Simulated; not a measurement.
Reference: BP (F-43m), PBE with spin-orbit coupling, rigid bands (plane waves, PAW); axes and stresses refer to this cell.

```xyz
2
Lattice="0.0000 2.2601 2.2601 2.2601 0.0000 2.2601 2.2601 2.2601 0.0000" Properties=species:S:1:pos:R:3 pbc="T T T"
B      0.0000     0.0000     0.0000
P      1.1300     1.1300     1.1300
```

The hole conductivity mass is 0.43 mₑ and the electron conductivity mass comes out as 0.33 mₑ. The Seebeck coefficient, n-type 1e19 cm⁻³ comes out as -338 μV/K.

### Question
After one change the values are hole conductivity mass 0.33 mₑ; electron conductivity mass 0.33 mₑ; Seebeck coefficient, n-type 1e19 cm⁻³ -299 μV/K. Name the change that produced these shifts.
(A) uniaxial stress along [001] of -12 GPa (compression positive)
(B) uniaxial stress along [110] of -12 GPa (compression positive)
(C) biaxial stress in (001) of 4 GPa (compression positive)
(D) uniaxial stress along [111] of -12 GPa (compression positive)

### Answer
A, uniaxial stress along [001] of -12 GPa (compression positive)

Masses are for dilute carriers at 300 K, harmonic means over directions unless an axis is named. Seebeck coefficients are for the stated density at 300 K, with one relaxation time for all states and whether or not that doping can be reached. Stresses and pressures are the targets of the relaxation.  The structure type is held under load, also where the real crystal would transform.
